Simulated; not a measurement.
A run: TlBiS2 with a change (uniaxial strain ε_xx = −1.80 %); PBEsol (plane waves to 420 eV, PAW, no spin-orbit coupling).

Input:

Input:
```yaml
crystal:
  lattice:
    - [2.0058977995, 1.17933364, 7.2319803183]
    - [-2.0058977995, 1.17933364, 7.2319803183]
    - [0, -2.35866728, 7.2319803183]
  atoms:
    - { symbol: Tl, position: [0.5, 0.5, 0.5] }
    - { symbol: Bi, position: [0, 0, 0] }
    - { symbol: S, position: [0.2612395979, 0.2612395979, 0.2612395979] }
    - { symbol: S, position: [0.7387604021, 0.7387604021, 0.7387604021] }
basis: { ecutwfc: 420, ecutrho_ratio: 4, xc_grid: 2, fft_grid_basis: typed }
kpoints: { mp_grid: { grid: [9, 9, 9] } }
hamiltonian:
  xc: pbesol
  dispersion: none
  pseudopotentials: { kind: paw }
scf: { occupations: { method: fermi_dirac, width: 0.05 }, convergence: { dr2_threshold: 0.0000000004 } }
relax: { f_tol: 0.005, max_steps: 50 }
output: { forces: true, stress: true }
checkpoint: { write: state.ck, write_every: 1000 }
```

Output (explanatory and most iteration lines left out):

```
Relaxation: its limit of steps is 50 (relax.max_steps)
Pseudopotential: Tl, paw, valence charge 13
Pseudopotential: Bi, paw, valence charge 15
Pseudopotential: S, paw, valence charge 6
Crystal: 4 atoms, lattice volume = 102.649 Å³
Basis set: ecut = 420 eV, 2013 PW (Γ), exchange–correlation on 108×108×108 points (8 copies of the dense FFT grid, shifted against one another)
Bands: 24, of which v1, the nominal top of the filled ones, is band 20 counted from 1 (19 counted from 0)
Symmetry: 4 space group operations
Space group: C2/m (ITA 12), of the structure as read, at distance tolerance 4.7e-5 Å
k-points: 205 of 729
Functional: x = pbesol(κ = 0.804, μ = 0.12345679012345678), c = pbesol(β = 0.046)
SCF iter   1: F=—  HF=-25309.171286 eV  |F-HF|=—  |Δ(HF+E_count)|=         —  Δρ=4.77e-3  dr2=4.32e-2  ethr=1.77e-3  ⟨swp⟩=6.4  Hψ=24232  notcnv=0
SCF iter   2: F=—  HF=-25309.159611 eV  |F-HF|=—  |Δ(HF+E_count)|=   1.17e-2  Δρ=2.05e-3  dr2=7.83e-3  ethr=1.08e-4  ⟨swp⟩=1.7  Hψ=7247  notcnv=0
SCF 1 converged in 8 iterations: F = -25309.157470 eV  dr2 = 3.41e-10
relax step   1: F+E_penalty+E_count = -25309.15747045 eV  Δ(F+E_penalty+E_count) = +0.000e0 eV  max|allowed force component| = 7.358e-2 eV/Å  Δτ_max = 0.0000 Å  (8 SCF iters, accepted)
Crystal: 4 atoms, lattice volume = 102.649 Å³
SCF iter   1: F=—  HF=-25309.158324 eV  |F-HF|=—  |Δ(HF+E_count)|=         —  Δρ=5.12e-4  dr2=3.37e-4  ethr=7.87e-7  ⟨swp⟩=2.0  Hψ=18507  notcnv=0
SCF iter   2: F=—  HF=-25309.158272 eV  |F-HF|=—  |Δ(HF+E_count)|=   5.17e-5  Δρ=2.99e-4  dr2=1.33e-4  ethr=7.87e-7  ⟨swp⟩=1.0  Hψ=4930  notcnv=0
SCF 2 converged in 8 iterations: F = -25309.158233 eV  dr2 = 1.58e-10
relax step   2: F+E_penalty+E_count = -25309.15823333 eV  Δ(F+E_penalty+E_count) = -7.629e-4 eV  max|allowed force component| = 5.287e-2 eV/Å  Δτ_max = 0.0230 Å  (8 SCF iters, accepted)
Crystal: 4 atoms, lattice volume = 102.649 Å³
SCF iter   1: F=—  HF=-25309.158781 eV  |F-HF|=—  |Δ(HF+E_count)|=         —  Δρ=1.99e-4  dr2=5.03e-5  ethr=1.25e-6  ⟨swp⟩=3.3  Hψ=13794  notcnv=0
SCF iter   2: F=—  HF=-25309.158772 eV  |F-HF|=—  |Δ(HF+E_count)|=   8.68e-6  Δρ=1.06e-4  dr2=1.35e-5  ethr=1.26e-7  ⟨swp⟩=1.0  Hψ=6567  notcnv=0
SCF 3 converged in 6 iterations: F = -25309.158756 eV  dr2 = 1.36e-10
relax step   3: F+E_penalty+E_count = -25309.15875631 eV  Δ(F+E_penalty+E_count) = -5.230e-4 eV  max|allowed force component| = 4.065e-4 eV/Å  Δτ_max = 0.0089 Å  (6 SCF iters, accepted)
SCF converged after 6 iterations
Free energy (F): -25309.158756 eV
Internal energy: -25309.158576 eV  (E = F + TS)
E sigma→0 (E₀):  -25309.158666 eV
Entropy (-TS):   -0.000180 eV (-0.045 meV/atom)
Fermi energy:    8.635300 eV
--- Forces (eV/Å), atoms counted from 1 ---
  atom   1  Tl     0.00000000     0.00000000     0.00000000
  atom   2  Bi     0.00000000     0.00000000    -0.00000000
  atom   3  S      0.00000000    -0.00013564     0.00040655
  atom   4  S     -0.00000000     0.00013564    -0.00040655
--- Stress (GPa, compression-positive) ---
        1.635031      -0.000000      -0.000000
       -0.000000       0.490707       0.322550
       -0.000000       0.322550       0.684401
  P = ⅓ Tr σ = 0.9367 GPa (9.367 kbar)
--- Relaxed structure (3 steps of the walk, 3 accepted, 0 SCFs on fresh bases) ---
  atoms:
    - { symbol: Tl, position: [0.5000000000000001, 0.5000000000000001, 0.5000000000000001] }
    - { symbol: Bi, position: [4.063900157111684e-20, 4.063900157111683e-20, -5.129445438334101e-20] }
    - { symbol: S, position: [0.2593845776678435, 0.2593845776678435, 0.2635070148038277] }
    - { symbol: S, position: [0.7406154223321567, 0.7406154223321567, 0.7364929851961726] }
```

Spin-orbit coupling, missing from the scalar runs, can matter with Bi and Tl. No phonon test of stability was made. The cell was made from TlBiS2 (space group R-3m, No. 166) by this change: uniaxial strain ε_xx = −1.80 %.
